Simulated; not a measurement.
Starting structure for a constructed model of the (0001) surface of hcp Co, ferromagnetic, p(2x2) surface alloy, Ge on one Co site of the top plane (bottom of the slab: a bare face, its two planes held).

```yaml
crystal:
  lattice:
    - [4.98583, 0.00000, 0.00000]
    - [-2.49292, 4.31786, 0.00000]
    - [0.00000, 0.00000, 26.50000]
  atoms:
    - { symbol: Co, position: [0.33333, 0.16667, 0.30995] }
    - { symbol: Co, position: [0.33333, 0.66667, 0.30995] }
    - { symbol: Co, position: [0.83333, 0.16667, 0.30995] }
    - { symbol: Co, position: [0.83333, 0.66667, 0.30995] }
    - { symbol: Co, position: [0.16667, 0.33333, 0.38604] }
    - { symbol: Co, position: [0.16667, 0.83333, 0.38604] }
    - { symbol: Co, position: [0.66667, 0.33333, 0.38604] }
    - { symbol: Co, position: [0.66667, 0.83333, 0.38604] }
    - { symbol: Co, position: [0.33333, 0.16667, 0.46213] }
    - { symbol: Co, position: [0.33333, 0.66667, 0.46213] }
    - { symbol: Co, position: [0.83333, 0.16667, 0.46213] }
    - { symbol: Co, position: [0.83333, 0.66667, 0.46213] }
    - { symbol: Co, position: [0.16667, 0.33333, 0.53821] }
    - { symbol: Co, position: [0.16667, 0.83333, 0.53821] }
    - { symbol: Co, position: [0.66667, 0.33333, 0.53821] }
    - { symbol: Co, position: [0.66667, 0.83333, 0.53821] }
    - { symbol: Co, position: [0.33333, 0.16667, 0.61430] }
    - { symbol: Co, position: [0.33333, 0.66667, 0.61430] }
    - { symbol: Co, position: [0.83333, 0.16667, 0.61430] }
    - { symbol: Co, position: [0.83333, 0.66667, 0.61430] }
    - { symbol: Ge, position: [0.16667, 0.33333, 0.69005] }
    - { symbol: Co, position: [0.16667, 0.83333, 0.69005] }
    - { symbol: Co, position: [0.66667, 0.33333, 0.69005] }
    - { symbol: Co, position: [0.66667, 0.83333, 0.69005] }
```

The numbers are results of PBE (plane waves to 420 eV, PAW), not measurements.

Slab: 24 atoms, 10.1 Å thick at the start (thin: gaps and levels are the slab's own); k 9x9x1, smearing 0.1 eV, dipole-corrected; 8 atoms held, the rest relaxed; held to the start's symmetry, so lower structures may exist; spin-polarised, no spin-orbit, no U. Held atoms (counted from 1): 1, 2, 3, 4, 5, 6, 7, 8.

Question: Which atoms move most when this structure relaxes, how far, and what energy is gained?

Answer: the energy falls by 0.14 eV. The run ends with a moment of 37.2 μB a cell. It is one candidate, not shown to be the stable structure of the face. Moves over a fifth of the largest (Å, atoms counted from 1):

| atom | Δx | Δy | Δz |
|---|---|---|---|
| Ge21 | 0.00 | 0.00 | 0.27 |

Path of the relaxation:

```json
[
 {"step": "1", "E − E_final (eV)": "0.141", "largest force component (eV/Å)": "1.161"},
 {"step": "2", "E − E_final (eV)": "0.074", "largest force component (eV/Å)": "0.776"},
 {"step": "3", "E − E_final (eV)": "0.003", "largest force component (eV/Å)": "0.139"},
 {"step": "4", "E − E_final (eV)": "0.000", "largest force component (eV/Å)": "0.016"},
 {"step": "5", "E − E_final (eV)": "0.000", "largest force component (eV/Å)": "0.016"}
]
```
